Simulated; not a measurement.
**Mg2Sn, response to strain**

Start from Mg₂Sn (space group Fm-3m, No. 225; relaxed with 0.1 eV smearing).

```xyz
3
Lattice="0.0000 3.4088 3.4088 3.4088 0.0000 3.4088 3.4088 3.4088 0.0000" Properties=species:S:1:pos:R:3 pbc="T T T"
Sn     0.0000     0.0000     0.0000
Mg     1.7044     1.7044     1.7044
Mg     5.1132     5.1132     5.1132
```

Cartesian axes are those of the cell as printed.

Strains are applied to the cell and any free atomic positions relax; under biaxial strain the out-of-plane vector relaxes too.

Calculations: plane-wave PAW DFT at the PBE level (unnamed code 420 eV), no spin-orbit coupling.

Candidates:
(a) biaxial strain +3.52 %, plane normal [111], relaxed out of plane
(b) strain tensor (xx, yy, zz, yz, xz, xy) = (−0.96, +0.61, −0.24, −0.97, −0.21, +1.47) %
(c) biaxial strain +2.64 %, plane normal [111], relaxed out of plane
(d) biaxial strain +0.79 %, plane normal [001], relaxed out of plane
(e) uniaxial strain ε_zz = −0.19 %

Notes on the quantities. energy relative to the base: free energy F.

Problem. Order them by energy relative to the base, lowest first.

Solution. (e) uniaxial strain ε_zz = −0.19 % (0.0 meV/atom), (d) biaxial strain +0.79 %, plane normal [001], relaxed out of plane (+0.8 meV/atom), (b) strain tensor (xx, yy, zz, yz, xz, xy) = (−0.96, +0.61, −0.24, −0.97, −0.21, +1.47) % (+3.6 meV/atom), (c) biaxial strain +2.64 %, plane normal [111], relaxed out of plane (+9.6 meV/atom), (a) biaxial strain +3.52 %, plane normal [111], relaxed out of plane (+17 meV/atom)

No phonon test of stability was made.
